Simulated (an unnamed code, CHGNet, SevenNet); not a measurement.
CaZn2P2 (P-3m1, No. 164; start mp-9569): properties by level of theory

```tsv
level (code)	equilibrium lattice constant a (Å)	lattice parameter c (Å)
CHGNet 0.3.0 (CHGNet)	4.056	6.818
SevenNet-0 (SevenNet)	?	6.856
PBEsol (unnamed code)	?	6.728
```

Task: Fill in the missing entries.

Result: 
- SevenNet-0 (SevenNet), equilibrium lattice constant a (Å): 4.043
- PBEsol (unnamed code), equilibrium lattice constant a (Å): 3.984

Caveats: the relaxation could not lower the start's symmetry, so the cell can be a saddle point above a distorted one (CHGNet 0.3.0, SevenNet-0, PBEsol). The unnamed code's density-functional and Hartree–Fock values are scalar-relativistic unless marked +SOC, with PAW data made under PBE.

Computed values are for the static lattice.

A start named mp-… is a Materials Project structure, which can be a computed phase never made.
